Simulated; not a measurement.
This input is the reference run, SiC in the zinc blende structure (space group F-43m, No. 216), computed with Kohn–Sham DFT with the PBE functional, run with PAW and 420 eV plane waves, spin-orbit coupling left out:

Input:
```yaml
crystal:
  lattice:
    - [0, 2.1898775114, 2.1898775114]
    - [2.1898775114, 0, 2.1898775114]
    - [2.1898775114, 2.1898775114, 0]
  atoms:
    - { symbol: Si, position: [0, 0, 0] }
    - { symbol: C, position: [0.25, 0.25, 0.25] }
basis: { ecutwfc: 420, ecutrho_ratio: 4, xc_grid: 2, fft_grid_basis: typed }
kpoints: { mp_grid: { grid: [13, 13, 13] } }
hamiltonian:
  xc: pbe
  dispersion: none
  pseudopotentials: { kind: paw }
scf: { occupations: { method: fermi_dirac, width: 0.05 }, convergence: { dr2_threshold: 0.0000000002 } }
output: { forces: true, stress: true }
checkpoint: { write: state.ck, write_every: 1000 }
```

Task: Write the input for this change: tensor shear ε_xy = +0.29 % (engineering shear γ = 0.0058), atoms relaxed at fixed cell.

Result: 
Input:
```yaml
crystal:
  lattice:
    - [0.0063506448, 2.1898775114, 2.1898775114]
    - [2.1898775114, 0.0063506448, 2.1898775114]
    - [2.1962281562, 2.1962281562, 0]
  atoms:
    - { symbol: Si, position: [0, 0, 0] }
    - { symbol: C, position: [0.25, 0.25, 0.25] }
basis: { ecutwfc: 420, ecutrho_ratio: 4, xc_grid: 2, fft_grid_basis: typed }
kpoints: { mp_grid: { grid: [13, 13, 13] } }
hamiltonian:
  xc: pbe
  dispersion: none
  pseudopotentials: { kind: paw }
scf: { occupations: { method: fermi_dirac, width: 0.05 }, convergence: { dr2_threshold: 0.0000000002 } }
relax: { f_tol: 0.005, max_steps: 50 }
output: { forces: true, stress: true }
checkpoint: { write: state.ck, write_every: 1000 }
```
This is the input that was run.

The cells carry an imposed strain or load. Whether these cells are dynamically stable was not tested.
